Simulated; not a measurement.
Partial pair distribution functions of a relaxed model of amorphous IGZO (In$_{10}$Ga$_{10}$Zn$_{10}$O$_{40}$), broadened by 0.06 Å; density 5.48 g/cm³. Level of theory: PBE, scalar-relativistic without spin-orbit coupling (plane waves to 420 eV, PAW).

It comes from a melt-quench run on a machine-learned potential (CHGNet), relaxed afterwards by DFT. O atoms were pushed apart under 1.9 Å during the dynamics, to hinder bonds among them. The hot cell started wider than the set density and was brought back towards it in steps. It is the lowest in DFT energy of 2 quenches. It is a model cell: composition and starting density were chosen by hand, and all elements were melted together. No dispersion term was used. A short ab initio anneal came between quench and relaxation. Its density started from a set value of 5.48 and ended at 5.48 g/cm³. Cooling (nominally 170 K/ps over its main leg) ran many orders faster than in experiment, which tends to leave more defects and strain. A cell of this size samples the disorder only roughly. The volume was held where the preparation left it and the shape relaxed, at a PBE pressure of 0.9 GPa. Stress components on the final sampling reach 1.0 GPa.

| r (Å) | g In-O | g Zn-O | g In-In | g Ga-Ga |
|---|---|---|---|---|
| 1.70 | 0.00 | 0.02 | 0.00 | 0.00 |
| 1.80 | 0.00 | 0.89 | 0.00 | 0.00 |
| 1.90 | 0.04 | 5.07 | 0.00 | 0.00 |
| 2.00 | 1.46 | 6.63 | 0.00 | 0.00 |
| 2.10 | 7.44 | 3.81 | 0.00 | 0.00 |
| 2.20 | 7.30 | 1.85 | 0.00 | 0.00 |
| 2.30 | 3.41 | 0.37 | 0.00 | 0.00 |
| 2.40 | 1.04 | 0.09 | 0.00 | 0.00 |
| 2.50 | 0.38 | 0.20 | 0.00 | 0.00 |
| 2.60 | 0.24 | 0.05 | 0.00 | 0.00 |
| 2.70 | 0.01 | 0.07 | 0.00 | 0.00 |
| 2.80 | 0.04 | 0.18 | 0.00 | 0.00 |
| 2.90 | 0.35 | 0.32 | 0.01 | 0.00 |
| 3.00 | 0.39 | 0.42 | 0.46 | 0.18 |
| 3.10 | 0.26 | 0.44 | 2.86 | 1.81 |
| 3.20 | 0.29 | 0.47 | 4.74 | 3.40 |
| 3.30 | 0.21 | 0.44 | 4.10 | 4.10 |
| 3.40 | 0.25 | 0.72 | 2.72 | 2.54 |
| 3.50 | 0.47 | 0.86 | 4.04 | 0.67 |
| 3.60 | 0.49 | 0.94 | 4.37 | 0.03 |
| 3.70 | 0.73 | 1.06 | 1.72 | 0.45 |
| 3.80 | 1.04 | 1.14 | 0.71 | 1.26 |
| 3.90 | 0.86 | 1.05 | 1.06 | 1.11 |
| 4.00 | 0.94 | 1.42 | 0.34 | 0.24 |
| 4.10 | 0.95 | 1.65 | 0.14 | 0.01 |
| 4.20 | 1.11 | 1.18 | 0.71 | 0.12 |
| 4.30 | 1.10 | 1.19 | 0.71 | 0.97 |
| 4.40 | 1.31 | 1.31 | 0.20 | 0.51 |
| 4.50 | 1.37 | 1.52 | 0.71 | 0.02 |
| 4.60 | 1.56 | 1.46 | 0.64 | 0.23 |
| 4.70 | 1.77 | 1.43 | 0.26 | 0.87 |
| 4.80 | 1.42 | 1.20 | 0.52 | 1.79 |

Within 2.70 Å each In has 5.40 O neighbours on average.
